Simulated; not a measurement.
Start of a relaxation of (AlN)5/(GaN)1 wurtzite (0001) superlattice on GaN:

```xyz
12
Lattice="3.2181 0.0000 0.0000 -1.6091 2.7870 0.0000 0.0000 0.0000 14.9279" Properties=species:S:1:pos:R:3 pbc="T T T"
Al     0.0000     1.8580     0.0000
N      0.0000     1.8580     1.8508
Al     1.6091     0.9290     2.4612
N      1.6091     0.9290     4.3121
Al     0.0000     1.8580     4.9224
N      0.0000     1.8580     6.7733
Al     1.6091     0.9290     7.3837
N      1.6091     0.9290     9.2345
Al     0.0000     1.8580     9.8449
N      0.0000     1.8580    11.6957
Ga     1.6091     0.9290    12.3459
N      1.6091     0.9290    14.3176
```

Calculation: PBE (plane waves to 420 eV, PAW). Spin–orbit coupling is left out. Its k-point mesh 9×9×2, Fermi–Dirac width 0.01 eV.

Held fixed: cell quantities a, b, angles; free forces relaxed under 0.02 eV/Å.

Problem. What does it relax into, and how much energy is released?

Solution. The energy falls by 0.144 eV, and the end has space group P3m1, which the start had and the run cannot lower.

```xyz
12
Lattice="3.2181 0.0000 0.0000 -1.6091 2.7870 0.0000 0.0000 0.0000 14.9816" Properties=species:S:1:pos:R:3 pbc="T T T"
Al     0.0000     1.8580    -0.0363
N      0.0000     1.8580     1.8814
Al     1.6091     0.9290     2.4359
N      1.6091     0.9290     4.3521
Al     0.0000     1.8580     4.9067
N      0.0000     1.8580     6.8228
Al     1.6091     0.9290     7.3775
N      1.6091     0.9290     9.2937
Al     0.0000     1.8580     9.8462
N      0.0000     1.8580    11.7664
Ga     1.6091     0.9290    12.4021
N      1.6091     0.9290    14.3995
```
